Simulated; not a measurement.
## WSi2: response to strain

Base system: WSi2 (space group I4/mmm, No. 139; a = 3.185 Å, c = 7.773 Å; relaxed with 0.1 eV smearing). Axes: x, y, z lie along a, b, c of the conventional cell.

Strains are applied to the cell and any free atomic positions relax.

Method: LDA (plane waves to 420 eV, PAW, spin-orbit coupling left out).

Candidates:
(a) uniaxial strain ε_xx = +2.00 %
(b) uniaxial strain ε_xx = +2.50 %
(c) uniaxial strain ε_xx = +0.50 %
(d) uniaxial strain ε_xx = +1.00 %

Notes on the quantities. energy relative to the base: free energy F.

Order them by energy relative to the base, highest first.

(b) uniaxial strain ε_xx = +2.50 % (+11 meV/atom), (a) uniaxial strain ε_xx = +2.00 % (+7.1 meV/atom), (d) uniaxial strain ε_xx = +1.00 % (+1.8 meV/atom), (c) uniaxial strain ε_xx = +0.50 % (+0.5 meV/atom)

No phonon test of stability was made. The final runs are not spin-polarised.

The program is a first-principles code.
